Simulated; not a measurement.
## LaF3 (P6₃/mmc, No. 194, 8 atoms in the cell; start mp-8354; a measured phase of this formula has another space group)

Calculation: LDA (plane waves, PAW).

Run with plane-wave cutoff 500 eV, 12×12×6 k mesh (along the axes of the cell as run), gaussian smearing 0.02 eV, scalar-relativistic PAW data made under PBE.

Cell (relaxed at this level):

LaF3 is modelled in the hexagonal space group P6₃/mmc (No. 194), Pearson symbol hP8. Lattice parameters: a = b = 4.076 Å, c = 7.208 Å, α = β = 90.00°, γ = 120.00°. La on 2c is coordinated by 5 F at 2.354–2.386 Å and 6 F at 2.650 Å. F1 on 4f is coordinated by 1 La at 2.386 Å and 3 La at 2.650 Å (tetrahedral). F2 on 2b is surrounded by 3 La at 2.354 Å (trigonal planar). (Neighbours: up to the widest gap in distance over summed covalent radii, below 1.35, at either atom; cation-cation and far metal-metal contacts left out.)

- band gap = 6.16 eV (on the SCF k mesh)

Note: the relaxation could not lower the start's symmetry, so the cell can be a saddle point above a distorted one.

Spin–orbit coupling is not included.

A start named mp-… is a Materials Project structure, which need not be a measured phase.
